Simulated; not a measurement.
Base system: HfO$_{2}$ (space group P4_2/nmc, No. 137; a = 3.5768 Å, c = 5.2026 Å).

One thing is altered: the cell is scaled by 0.9983 in all directions; the atoms relax in the strained cell.

Computed with Kohn–Sham DFT with the r2SCAN functional, run with PAW and 500 eV plane waves, spin-orbit coupling left out.

Base, band edges from the VBM (valence, conduction): A -0.02, 6.46; M -0.51, 6.30; R -0.94, 5.77; X -0.15, 5.63; Z 0.00, 5.92; Γ -0.07, 5.27 eV.

### Question
Give the band edges at the high-symmetry points of the new zone, measured from its valence-band maximum.

### Answer
```
point  valence edge (eV)  conduction edge (eV)
-----  -----------------  --------------------
Γ                  -0.07                  5.27
X                  -0.16                  5.65
M                  -0.48                  6.29
Z                   0.00                  5.94
R                  -0.96                  5.79
A                  -0.01                  6.49
```

The gap is 5.27 eV, indirect, Z → Γ.

Spin-orbit coupling, missing from the scalar runs, can matter with Hf. Stability against distortions was not tested. This is not the structure that HfO2 has at room temperature and ambient pressure.
